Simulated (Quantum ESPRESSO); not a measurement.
Convergence study of the SCF threshold for CdTe (R3m, 2 atoms in the cell)

```
CELL_PARAMETERS angstrom
      2.29790    -1.32669     3.75245
      0.00000     2.65339     3.75245
     -2.29790    -1.32669     3.75245
ATOMIC_POSITIONS crystal
  Cd 0.00444 0.00444 0.00444
  Te 0.25000 0.25000 0.25000
```

Method: PBE, SSSP 1.1.2 efficiency (PBE) pseudopotentials (plane waves; Quantum ESPRESSO 7.5).

Base settings: ecutwfc = 45 Ry; ecutrho = 360 Ry; occupations = smearing; smearing = fd; degauss = 0.0036749 Ry; potentials = {Cd: Cd.pbe-dn-rrkjus_psl.0.3.1.UPF, Te: Te_pbe_v1.uspp.F.UPF}; K_POINTS = automatic 3 3 3 0 0 0; conv_thr = 1e-09 Ry; mixing_beta = 0.3.

The mesh stays at the base's, so the ladder's end is converged at best in this setting alone.

Only quantities that move along the ladder and can be compared are tabulated.

The count of work is k-points × plane waves × bands × iterations; it is no time. 

The starting cell has typed, rounded lattice constants, without a prior relaxation at this level. Its lattice was rescaled by up to half a per cent. One atom was moved a little off its site on purpose. Spin-orbit coupling is off.

Steps (conv_thr): 0.0073 Ry; 0.00073 Ry; 7.3e-05 Ry; 7.3e-06 Ry; 7.3e-07 Ry; 7.3e-08 Ry; 7.3e-09 Ry; 1e-09 Ry; 7.3e-10 Ry; 7.3e-12 Ry; 7.3e-14 Ry.

Problem. What is the coarsest conv_thr that holds the free energy within 1 meV/atom of the last step, with all finer ones?

Solution. 0.00073 Ry, at 0.21 of the last step's count of work; the step before is off by 1.9 meV/atom.

Problem. What is the coarsest conv_thr that holds the forces within 0.005 eV/Å of the last step, with all finer ones?

Solution. 7.3e-06 Ry, at 0.37 of the last step's count of work; the step before is off by 0.009 eV/Å.

Problem. What is the coarsest conv_thr that holds the gap on the mesh within 0.02 eV of the last step, with all finer ones?

Solution. 7.3e-05 Ry, at 0.26 of the last step's count of work; the step before is off by 0.025 eV.

```csv
conv_thr,free energy less the last step's (meV/atom),largest difference of a force vector from the last step's (eV/Å),gap on the mesh (eV),count of work / last
0.0073 Ry,1.90,0.017,0.670,0.16
0.00073 Ry,0.39,0.018,0.657,0.21
7.3e-05 Ry,0.09,0.009,0.673,0.26
7.3e-06 Ry,0.01,0.001,0.682,0.37
7.3e-07 Ry,0.00,0.000,0.682,0.47
7.3e-08 Ry,0.00,0.000,0.682,0.47
7.3e-09 Ry,0.00,0.000,0.682,0.58
1e-09 Ry,0.00,0.000,0.682,0.63
7.3e-10 Ry,0.00,0.000,0.682,0.63
7.3e-12 Ry,0.00,0.000,0.682,0.79
7.3e-14 Ry,0.00,0.000,0.682,1.0
```
